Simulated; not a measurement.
This concerns the surface energy of the SrO(100) slab, the mean of its two faces. Reaction: 7 SrO (rock salt) → cell A.

Cell A: a slab of SrO (rock salt, Fm-3m) cut along (100), 14 atoms, square cell of 3.67 Å (13.5 Å²), symmetry P4/mmm within 0.02 Å, 15.5 Å thick under 16 Å of vacuum, in-plane vectors held at the crystal's; planes from bottom to top: SrO × 7; all atoms within 0.5 Å of the crystal's sites, in a cell too small to show a reconstruction; spin state with PBE: run without spin, k-point mesh 8×8×1.
```yaml
crystal:
  lattice:
    - [3.67335, 0.00000, 0.00000]
    - [0.00000, 3.67335, 0.00000]
    - [0.00000, 0.00000, 31.58469]
  atoms:
    - { symbol: Sr, position: [0.00000, 0.00000, 0.25440] }
    - { symbol: O, position: [0.50000, 0.50000, 0.25630] }
    - { symbol: Sr, position: [0.50000, 0.50000, 0.33537] }
    - { symbol: O, position: [0.00000, 0.00000, 0.33455] }
    - { symbol: Sr, position: [0.00000, 0.00000, 0.41772] }
    - { symbol: O, position: [0.50000, 0.50000, 0.41798] }
    - { symbol: Sr, position: [0.50000, 0.50000, 0.50000] }
    - { symbol: O, position: [0.00000, 0.00000, 0.50000] }
    - { symbol: Sr, position: [0.00000, 0.00000, 0.58228] }
    - { symbol: O, position: [0.50000, 0.50000, 0.58202] }
    - { symbol: Sr, position: [0.50000, 0.50000, 0.66463] }
    - { symbol: O, position: [0.00000, 0.00000, 0.66545] }
    - { symbol: Sr, position: [0.00000, 0.00000, 0.74560] }
    - { symbol: O, position: [0.50000, 0.50000, 0.74370] }
```

Reference: SrO (rock salt, Fm-3m), 2 atoms in the cell, the relaxed perfect crystal repeated, atoms not moved again, k-point mesh 8×8×11 on the run's own vectors.

Computed with an electronic-structure code (plane waves, PAW), the program's default PAW set, cutoff 420 eV, 500 eV for r2SCAN. The structures are at rest with PBE, within the held lattices; other levels are single points on them. HSE06 runs on coarser k-point meshes, mended by the PBE difference between the two meshes. Neutral cells; Fermi-Dirac smearing of at most 0.05 eV in the solids, energies taken to zero width. The lattices are those relaxed with PBE, so at other levels the solids can be strained, which adds to the spread. A dispersion term (D3(BJ), or D4 for r2SCAN) was computed beside these levels and is taken off wherever the name lacks it. Nuclei at rest; no vibrational terms. Cells are local rest points, mostly with their start's symmetry. Values are for these cell sizes.

Question: Give the value at the level HSE06.

Answer: 0.57 J/m², for 7 SrO (rock salt) → cell A.

Question: Give the value at the level r2SCAN and say how far it parts from HSE06.

Answer: 
```json
[
 {"Level": "r2SCAN", "value (J/m²)": "0.64", "less HSE06": "0.07"}
]
```

The levels shown span 0.07 J/m², from HSE06 (0.57) to r2SCAN (0.64).

The program is a quantum-chemistry and plane-wave code.
